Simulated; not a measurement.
Band offset of CaSe/AgBr (001) on AgBr by the potential line-up, from a (001) superlattice of 6 layers of CaSe and 6 of AgBr (both in the rock salt type), in-plane lattice that of AgBr; the cell holds Ca6Se6Ag6Br6. Offsets are the edge of AgBr less that of CaSe.

Values marked by level come from PBE (plane waves to 420 eV, PAW); HSE06 (plane waves to 420 eV, PAW). Geometries and values that name no level are of the first. Scalar-relativistic, without spin–orbit coupling; PBE gaps are too small against experiment. Its k-point mesh 6×6×1, Fermi–Dirac width 0.01 eV. HSE06 ran on meshes of its own (5×5×3, 5×5×4); its edges and gaps are taken over the mesh and over extra points off it, mostly where PBE has its edges.

```csv
quantity (eV),CaSe,AgBr
valence edge over the bulk's mean potential (HSE06),1.772,1.595
conduction edge over the same (HSE06),4.713,3.637
```

In the superlattice the mean electrostatic potential energy in AgBr lies +0.103 eV against that in CaSe (PBE).

### Question
Work out the offsets and the type of alignment.

### Answer
Valence: 1.595 − (1.772) + (+0.103) = -0.07 eV. Conduction: 3.637 − (4.713) + (+0.103) = -0.97 eV. The junction is type II (staggered).
